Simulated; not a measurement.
We consider BaAl4 (I4/mmm, No. 139), described by BLYP (plane waves, PAW).

Settings: plane-wave cutoff 520 eV, 18×18×18 k mesh, Fermi–Dirac smearing 0.05 eV, scalar-relativistic PAW data made under PBE.

Computed at the level's own relaxed cell.

Task: Predict the bulk modulus B0, volume per atom, pressure derivative B′ of the bulk modulus, c axis length and lattice parameter a.

Result: 
* **bulk modulus B0**: 42.1 GPa
* **volume per atom**: 25.04 Å³/atom
* **pressure derivative B′ of the bulk modulus**: 4.5
* **c axis length**: 11.450 Å
* **lattice parameter a**: 4.676 Å

The run finds no gap.

Note: the volume lies 10 % above that of the published cell; the bulk modulus comes from volumes at which shape and atoms were relaxed.

Spin–orbit coupling is not included.

The program is an electronic-structure code.
